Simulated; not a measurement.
BaS3 (P-42₁m, No. 113), treated with r²SCAN (PAW).

Settings: plane-wave cutoff 500 eV, 6×6×10 k mesh (along the axes of the cell as run), Fermi–Dirac smearing 0.05 eV, scalar-relativistic PAW data made under PBE.

Cell (relaxed at this level):

```
CELL_PARAMETERS angstrom
      6.92340     0.00000     0.00000
      0.00000     6.92340     0.00000
      0.00000     0.00000     4.20335
ATOMIC_POSITIONS crystal
  Ba 0.00000 0.00000 0.00000
  Ba 0.50000 0.50000 0.00000
  S  0.00000 0.50000 0.20791
  S  0.50000 0.00000 0.79209
  S  0.17879 0.32121 0.47429
  S  0.67879 0.17879 0.52571
  S  0.32121 0.82121 0.52571
  S  0.82121 0.67879 0.47429
```

Q: Predict the band gap.

A: 
- band gap = 1.77 eV (on the SCF k mesh)

Spin–orbit coupling is not included.

The computed numbers hold no vibrational or temperature effects.
